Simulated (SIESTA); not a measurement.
SIESTA run on KMg6Cd (P1, 8 atoms in the cell): self-consistent single point.

Level of theory: GGA PBEsol, numerical atomic orbitals DZP, PseudoDojo PBEsol standard norm-conserving potentials (rewritten from UPF to PSML) (SIESTA).

The change in words: atoms moved at random. Reference geometry:
```
CELL_PARAMETERS angstrom
      5.28674     0.00000     0.00000
      0.00000     3.36043     5.74281
      0.00000    -3.36043     5.74281
ATOMIC_POSITIONS crystal
  K  0.00000 0.83158 0.83158
  Mg 0.00000 0.33561 0.82843
  Mg 0.00000 0.82843 0.33561
  Mg 0.00000 0.33673 0.33673
  Mg 0.50000 0.18714 0.65690
  Mg 0.50000 0.65690 0.18714
  Mg 0.50000 0.16693 0.16693
  Cd 0.50000 0.65669 0.65669
```

Reference input (self-consistent single point, DFT, GGA PBEsol, numerical atomic orbitals DZP, PseudoDojo PBEsol standard norm-conserving potentials (rewritten from UPF to PSML)): XC.functional = GGA; XC.authors = PBEsol; potentials = PseudoDojo PBEsol standard; PAO.BasisSize = DZP; PAO.EnergyShift = 0.005 Ry; MeshCutoff = 350 Ry; kgrid.MonkhorstPack = 4 3 3; OccupationFunction = MP; OccupationMPOrder = 0; ElectronicTemperature = 0.05 eV; MaxSCFIterations = 150; SCF.Mixer.Method = Pulay. This run's input differs from it in these lines:

```diff
@@ -19,10 +19,10 @@
 %block AtomicCoordinatesAndAtomicSpecies
-     0.000000000   -0.000000000   18.049162039  1
-     0.000000000   -3.129548287   12.632546826  2
-     0.000000000    3.129548287   12.632546826  2
-     0.000000000   -0.000000000    7.308610517  2
-     4.995245346   -2.983110676    9.159801058  2
-     4.995245346    2.983110676    9.159801058  2
-     4.995245346    0.000000000    3.623159070  2
-     4.995245346   -0.000000000   14.253233867  3
+     0.062290709   -0.005581902   17.914625698  1
+    -0.048553785   -3.028972447   12.620913128  2
+    -0.009540919    3.201547838   12.880739626  2
+     0.003916272   -0.083753931    7.282250206  2
+     4.947900411   -2.883950950    9.115903381  2
+     4.987692535    3.037996204    9.191110031  2
+     5.087207813   -0.124281461    3.624493906  2
+     4.950058357   -0.113003352   14.188846990  3
 %endblock AtomicCoordinatesAndAtomicSpecies
```

The program printed (abridged):

```
        iscf     Eharris(eV)        E_KS(eV)     FreeEng(eV)     dDmax    Ef(eV) dHmax(eV)
   scf:    1   -15232.053653   -15258.117266   -15258.129187  1.084996 -3.237750 10.181931
   scf:    2   -15260.635387   -15259.576327   -15259.590011  0.209415 -3.285163  4.175932
   scf:    3   -15260.133841   -15259.921443   -15259.935609  0.153453 -3.329700  1.557509
   scf:    4   -15259.972724   -15259.962005   -15259.975965  0.083152 -3.369913  0.618689
   scf:    5   -15259.971965   -15259.970809   -15259.985102  0.035238 -3.373109  0.219026
   scf:    6   -15259.972166   -15259.972181   -15259.986514  0.007500 -3.376911  0.083944
   scf:    7   -15259.972422   -15259.972327   -15259.986656  0.003389 -3.377677  0.019258
   scf:    8   -15259.972306   -15259.972325   -15259.986660  0.001660 -3.377808  0.021397
   scf:    9   -15259.972328   -15259.972329   -15259.986668  0.000843 -3.378046  0.001729
   scf:   10   -15259.972325   -15259.972327   -15259.986668  0.000083 -3.378111  0.000396
SCF Convergence by DM+H criterion
max |DM_out - DM_in|         :     0.0000833817
max |H_out - H_in|      (eV) :     0.0003958044
SCF cycle converged after 10 iterations

Using DM_out to compute the final energy and forces

siesta: E_KS(eV) =           -15259.9723

siesta: E_KS - E_eggbox =    -15259.9723

siesta: Atomic forces (eV/Ang):
     1   -0.210092   -0.190429    0.456544
     2    0.071153   -0.147959   -0.070842
     3    0.063275   -0.008132   -0.531991
     4    0.004836    0.306726    0.127773
     5    0.116237   -0.350352   -0.022812
     6    0.067643    0.163001   -0.056599
     7   -0.168754    0.186290   -0.026033
     8    0.100906    0.072402    0.147315
   Tot    0.045203    0.031547    0.023354
   Max    0.531991
   Res    0.203145    sqrt( Sum f_i^2 / 3N )
   Max    0.531991    constrained

   [... lines left out ...]
siesta: FreeEng =    -15259.986668
   [... lines left out ...]
siesta:    -0.019727    0.000156    0.000049
siesta:     0.000156   -0.010198   -0.000857
siesta:     0.000049   -0.000857   -0.013569

siesta: Cell volume =        204.049981 Ang**3

siesta: Pressure (static):
siesta:                Solid            Molecule  Units
siesta:           0.00015790          0.00011391  Ry/Bohr**3
siesta:           0.01449798          0.01045901  eV/Ang**3
siesta:          23.22832979         16.75717998  kBar
```

The run converged in 10 iterations. Against the reference run the free energy rises by 11.2 meV/atom, the pressure rises slightly from 2.23 to 2.32 GPa, while the zz stress (positive for compression) goes from 1.62 to 2.17 GPa and the largest force goes from 0.163 to 0.537 eV/Å.

The starting cell comes from a database of computed structures (which also holds hypothetical and non-ambient phases and stackings), without a prior relaxation at this level. Its lattice was rescaled by a random factor within 2.5 % of one. For this run, on top of that: atoms moved at random. Values carry the incompleteness of an atom-centred basis.
